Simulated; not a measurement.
Cost and result by functional for the adsorption energy of O on the 1x1 (110) surface of 3C silicon carbide (cut with top plane C + Si), one in a 2x2 cell, started at the site 'bridge C-Si (span 3.9 Å)', in the program (plane waves, PAW). Single points on the PBE structure, on one kind of machine; costs are rough ratios of the slab run's core time (references not counted) to the cheapest single point. r2SCAN's cost holds its higher cutoff (500 against 420 eV). Differences are taken against r2SCAN for comparison alone: no measured value is at hand, so the table doesn't rank accuracy.

Model: 49-atom slab, 7.7 Å thick at the start under the adsorbate (thin: gaps and levels are the slab's own), 3x3x1 mesh, Fermi-Dirac 0.01 eV, dipole correction, 24 atoms held, the rest relaxed; no symmetry held; spin-polarised, no spin-orbit, no U, no dispersion correction. The starting moment vanished. At the end it is bonded to C. In PBE it is, or lies within 0.03 eV of, the lowest of the starts that converged. These notes are the PBE run's. RPBE: The program's check for a lower electronic state was not made. r2SCAN: The program's check for a lower electronic state was not made. Adsorption energies are against ½ O2(g). A negative adsorption energy means that the adsorbate is more stable on the surface than in its reference.

```tsv
functional	relative cost	adsorption energy (eV)	less r2SCAN (eV)
RPBE	1	-1.65	0.06
r2SCAN	2	-1.71	0.00
PBE (the relaxed run's value)	–	-1.86	-0.14
```

The values span 0.20 eV, while the single points' costs differ by a factor of roughly 2. Differences are of unrounded values.

The program is an electronic-structure code.
